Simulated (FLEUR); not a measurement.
A self-consistent single point of AuBr (I4_1/amd, 8 atoms in the cell) with FLEUR.

Level of theory: PBEsol, all-electron FLAPW (FLEUR), scalar-relativistic valence in FLEUR.

The change in words: lattice scaled by 0.98. Reference geometry:
```xyz
8
Lattice="-3.5847 3.5847 4.5839 3.5847 -3.5847 4.5839 3.5847 3.5847 -4.5839" Properties=species:S:1:pos:R:3 pbc="T T T"
Au     1.7923     3.5847     3.4380
Au     0.0000     1.7923     1.1460
Au    -1.7923     3.5847     3.4380
Au     0.0000     5.3770     1.1460
Br     3.5847     0.0000     4.1011
Br     0.0000     0.0000     6.3930
Br     0.0000     0.0000     2.7748
Br     3.5847     0.0000     0.4829
```

Reference input (self-consistent single point, DFT, PBEsol, all-electron FLAPW (FLEUR), scalar-relativistic valence): Kmax = 3.8 1/bohr; GmaxXC = 15.2 1/bohr; xcFunctional = PBEs; jspins = 1; l_soc = F; mode = hist; fermiSmearingEnergy = 0.0001 Htr; mesh (inpgen div1-3) = 3 3 3; inpgen gamma flag = false; Gmax = 15.2 1/bohr; numbands = 0; maxIterBroyd = 40. This run's input differs from it in these lines:

```diff
@@ -3,5 +3,5 @@
 &input film=f /
--6.7740256499 6.7740256499 8.6623817231
-6.7740256499 -6.7740256499 8.6623817231
-6.7740256499 6.7740256499 -8.6623817231
+-6.6385455148 6.6385455148 8.4891335217
+6.6385455148 -6.6385455148 8.4891335217
+6.6385455148 6.6385455148 -8.4891335217
 1.0
@@ -50,5 +50,5 @@
          <bravaisMatrix>
-            <row-1>   -6.7740256498999996     6.7740256498999996     8.6623817230999993</row-1>
-            <row-2>    6.7740256498999996    -6.7740256498999996     8.6623817230999993</row-2>
-            <row-3>    6.7740256498999996     6.7740256498999996    -8.6623817230999993</row-3>
+            <row-1>   -6.6385455147999997     6.6385455147999997     8.4891335216999995</row-1>
+            <row-2>    6.6385455147999997    -6.6385455147999997     8.4891335216999995</row-2>
+            <row-3>    6.6385455147999997     6.6385455147999997    -8.4891335216999995</row-3>
          </bravaisMatrix>
```

Log, with long lists cut:

```
 Iteration:     1   Distance:      10.03533322 me/bohr^3
 Iteration:     2   Distance:       9.04980463 me/bohr^3
 Iteration:     3   Distance:       4.56411029 me/bohr^3
 Iteration:     4   Distance:       1.83081145 me/bohr^3
 Iteration:     5   Distance:       1.32058993 me/bohr^3
   [... 7 lines left out ...]
 Iteration:    13   Distance:       0.00028672 me/bohr^3
 Iteration:    14   Distance:       0.00007140 me/bohr^3
 Iteration:    15   Distance:       0.00001049 me/bohr^3
 Iteration:    16   Distance:       0.00000813 me/bohr^3
 Reset of history
 Run finished successfully
 Stop message:
   Structural relaxation: new displacements generated

[file out, last iteration]
             iter=     17
[...]
          total density-effective poten   -1.5113162069E+05
          total charge density-energy d   -1.8030589438E+03
 Updated energy parameters for spin:           1
[...]
 fermi energy and band-weighting factors:
   [... 7 lines left out ...]

[...]
FERMIE:
          first approx. to ef    (T=0)  :   0.178999 htr   (energy of the highest occ. eigenvalue)
          number of occ. states  (T=0)  :        288
          first approx. to seigv (T=0)  : -43.879912 htr
          sum of weights of occ. states :  48.000000
          sum of semicore charge        :   0.000000 e
FERHIS:  Fermi-Energy by histogram:
          bandgap                     :   0.061601 htr
   [... lines left out ...]
          charge neutrality (T=0)     :   0.000000    (zero if the highest occ. eigenvalue is "entirely" occupied)
 Direct bandgap for spin            1 :    6.1601242389304478E-002  Htr
 ---->    free energy=                    -86590.3643056440 htr
   [... lines left out ...]
      extrapolation for T->0
 ---->    total electron energy=          -86590.3643056440 htr
 ***** TOTAL FORCES ON ATOMS *****
 TOTAL FORCE FOR ATOM TYPE=  1  X=  6.639   Y=  0.000   Z=  0.000
                       FX_TOT= 0.000000 FY_TOT= 0.000000 FZ_TOT= 0.000000
 TOTAL FORCE FOR ATOM TYPE=  2  X=  3.319   Y=  0.000   Z= -7.261
                       FX_TOT= 0.000000 FY_TOT= 0.000000 FZ_TOT=-0.012211
```

The run converged in 16 iterations. FLEUR gives forces in its relaxation mode, with a further iteration, so its stop message speaks of a relaxation. Against the reference run the free energy goes up by 7.0 meV/atom, the largest force goes from 0.155 to 0.628 eV/Å and the gap on the mesh goes from 1.941 to 1.676 eV.

The starting cell comes from a database of computed structures (which also holds hypothetical and non-ambient phases and stackings), without a prior relaxation at this level. For this run, on top of that: lattice scaled by 0.98. Spin-orbit coupling is off. Values depend on the basis (sphere radii, cutoffs, local orbitals), which need not be converged.

Cost on one core of a shared machine: roughly 80 s.
